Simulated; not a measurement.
The starting structures come from a database of crystals and need not be the phases stable at ambient conditions.

The first run of each system starts from parallel moments on all its atoms from V to Ni; any other order comes from its own run or couplings.

## CoBr2: ordering temperature by several functionals

Given:

CoBr$_{2}$ has the trigonal space group P-3m1 (No. 164), the CdI2 type structure, Pearson symbol hP3. Cell: a = b = 3.6945 Å, c = 6.0733 Å, α = β = 90.00°, γ = 120.00°. Co on 1a has 6 Br at 2.569 Å (octahedral). Br on 2d is coordinated by 3 Co at 2.569 Å (trigonal pyramidal). (Neighbours: up to the widest gap in distance over summed covalent radii, below 1.35, at either atom; cation-cation and far metal-metal contacts left out.)

The cell was relaxed by PBE-D3(BJ), with U where the level has one.

All runs by the program (plane waves, PAW, no spin-orbit coupling). Each level starts from the same collinear signs and may move once to an order that its couplings favour. T is the Tyablikov value of a classical Heisenberg model on couplings at constrained moments; it is listed only where the order reached is stable and of the measured type (ferro-, ferri- or compensated antiferromagnetic; the pattern itself was not checked), and not for crystals whose measured order is non-collinear or of long period. Such a table is shown only for crystals where two levels or more reach the measured type. A U of 3.0 eV on halides and chalcogenides is a pick.

```csv
level; files and cutoff,"largest site moment (μB, in a sphere of 0.41 times the shortest bond)",state reached,T (K),rough cost of the first couplings against PBE (one kind of shared host)
"LDA; default PAW set, 420 eV",2.37,"antiferromagnetic (compensated), doubled cell, metal, with a large smearing term in a cell that keeps its symmetry",85,within a factor of 2
"PBE; default PAW set, 420 eV",2.46,"ferromagnetic, with a gap, but unstable by its own couplings",not comparable,1
"PBE+U (Co 3.0 eV); harder PAW set, 900 eV",2.59,"ferromagnetic, with a gap, but unstable by its own couplings",not comparable,about 3 times
"PBEsol; default PAW set, 420 eV",2.42,"antiferromagnetic (compensated), doubled cell, metal, with a large smearing term in a cell that keeps its symmetry",84,within a factor of 2
```

Question: How do these compare with the measured Néel temperature?

Answer: Measured: 19 K (measured; Michael McGuire, Crystals (2017), arXiv:1704.08225). LDA gives 4.5 times that; PBEsol gives 4.4 times that. Both values come from metallic states, while real CoBr2 is an insulator, so they don't show what these functionals would give for the insulating state. Classical moments lower the value against quantum spins, most for small spins.

The program is a code for electronic structure.
